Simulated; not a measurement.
Defect migration in Al2Cu (I4/mcm): Al vacancy, neutral cell. Method: PBE, PAW (plane waves to 420 eV).

Cell of 48 host sites (2×1×2 unit cells, so the vacancy's images are only 6.06 Å apart along b) held at the relaxed PBE lattice; a 2×3×2 k-point mesh shifted by half a step; Fermi-Dirac width 0.10 eV, spin-restricted; finite-size errors left in. These and the k-point mesh may change the order of close barriers, so the order holds for this cell and mesh. Energies are static. Forms of the defect that were not tried may lie lower.

Barriers: single points on a 3×5×3 k-point mesh shifted by half a step at the bands' geometries.

A. one Al atom jumps into the vacancy from a nearby Al site; the atom moves 2.56 Å along (0.31, -0.29, 0.00) of the unit cell; the moving atom starts with neighbours 2 Al at 2.98, 2 Al at 3.07, 2 Al at 3.08, Al at 3.17, Al at 3.22, Al at 3.29, Al at 3.30; 4 Cu at 2.58 Å and ends with 2 Al at 2.98, 2 Al at 3.07, 2 Al at 3.08, Al at 3.17, Al at 3.22, Al at 3.29, Al at 3.30; 4 Cu at 2.58 Å; saddle order not checked, on a symmetry element.
B. one Al atom jumps into the vacancy from a nearby Al site; the atom moves 2.64 Å along (-0.17, 0.17, 0.45) of the unit cell; the moving atom starts with neighbours Al at 2.75, Al at 2.95, 2 Al at 3.02, Al at 3.15, Al at 3.18, Al at 3.21, Al at 3.23, Al at 3.26, Al at 3.29; Cu at 2.57, Cu at 2.58, Cu at 2.62, Cu at 2.64 Å and ends with Al at 2.75, Al at 2.95, 2 Al at 3.02, Al at 3.15, Al at 3.17, Al at 3.21, Al at 3.23, Al at 3.26, Al at 3.29; Cu at 2.57, Cu at 2.58, Cu at 2.62, Cu at 2.64 Å; saddle order not checked, on a symmetry element.

A band can be held on a symmetry element, so unchecked saddle points there may be too high.

Task: Put the candidates in order of forward barrier, lowest first, for PBE, PAW.

Result: A (0.42 eV), B (0.48 eV)
